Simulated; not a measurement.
Start of a relaxation of (Ge)1/(ZnS)17 zinc blende (110) superlattice on Ge (the substrate's cell is 0.3 % off cubic on its mesh, so the two in-plane strains differ):

```xyz
36
Lattice="4.0776 0.0000 0.0000 0.0000 5.7506 0.0000 0.0000 0.0000 33.5277" Properties=species:S:1:pos:R:3 pbc="T T T"
Ge     0.0000     0.0000     0.0000
Ge     2.0388     1.4377     0.0000
Zn     2.0388     2.8753     1.9455
S      0.0000     4.3130     1.9455
Zn     0.0000     0.0000     3.7978
S      2.0388     1.4377     3.7978
Zn     2.0388     2.8753     5.6501
S      0.0000     4.3130     5.6501
Zn     0.0000     0.0000     7.5024
S      2.0388     1.4377     7.5024
Zn     2.0388     2.8753     9.3547
S      0.0000     4.3130     9.3547
Zn     0.0000     0.0000    11.2070
S      2.0388     1.4377    11.2070
Zn     2.0388     2.8753    13.0593
S      0.0000     4.3130    13.0593
Zn     0.0000     0.0000    14.9116
S      2.0388     1.4377    14.9116
Zn     2.0388     2.8753    16.7638
S      0.0000     4.3130    16.7638
Zn     0.0000     0.0000    18.6161
S      2.0388     1.4377    18.6161
Zn     2.0388     2.8753    20.4684
S      0.0000     4.3130    20.4684
Zn     0.0000     0.0000    22.3207
S      2.0388     1.4377    22.3207
Zn     2.0388     2.8753    24.1730
S      0.0000     4.3130    24.1730
Zn     0.0000     0.0000    26.0253
S      2.0388     1.4377    26.0253
Zn     2.0388     2.8753    27.8775
S      0.0000     4.3130    27.8775
Zn     0.0000     0.0000    29.7298
S      2.0388     1.4377    29.7298
Zn     2.0388     2.8753    31.5821
S      0.0000     4.3130    31.5821
```

The numbers are results of PBE (plane waves to 420 eV, PAW), not measurements. No spin–orbit coupling. Its k-point mesh 8×6×1, Fermi–Dirac width 0.01 eV.

Held fixed: cell quantities a, b, angles; free forces relaxed under 0.02 eV/Å.

What does it relax into, and how much energy is released?

The energy falls by 0.222 eV, and the end has space group Pmm2, which the start had and the run cannot lower.

```xyz
36
Lattice="4.0776 0.0000 0.0000 0.0000 5.7506 0.0000 0.0000 0.0000 33.7993" Properties=species:S:1:pos:R:3 pbc="T T T"
Ge     0.0000    -0.0385     0.0000
Ge     2.0388     1.3647     0.0000
Zn     2.0388     2.7925     1.9632
S      0.0000     4.2803     1.9410
Zn     0.0000     0.0590     3.8384
S      2.0388     1.4118     3.9125
Zn     2.0388     2.9196     5.7435
S      0.0000     4.2966     5.6951
Zn     0.0000     0.0397     7.5730
S      2.0388     1.4187     7.5983
Zn     2.0388     2.9143     9.4550
S      0.0000     4.2957     9.4399
Zn     0.0000     0.0382    11.3068
S      2.0388     1.4186    11.3147
Zn     2.0388     2.9137    13.1756
S      0.0000     4.2946    13.1715
Zn     0.0000     0.0380    15.0358
S      2.0388     1.4186    15.0375
Zn     2.0388     2.9135    16.8996
S      0.0000     4.2943    16.8996
Zn     0.0000     0.0380    18.7635
S      2.0388     1.4186    18.7618
Zn     2.0388     2.9137    20.6236
S      0.0000     4.2946    20.6278
Zn     0.0000     0.0382    22.4925
S      2.0388     1.4186    22.4846
Zn     2.0388     2.9143    24.3443
S      0.0000     4.2957    24.3594
Zn     0.0000     0.0397    26.2263
S      2.0388     1.4187    26.2010
Zn     2.0388     2.9196    28.0557
S      0.0000     4.2966    28.1041
Zn     0.0000     0.0590    29.9609
S      2.0388     1.4118    29.8868
Zn     2.0388     2.7925    31.8361
S      0.0000     4.2803    31.8583
```
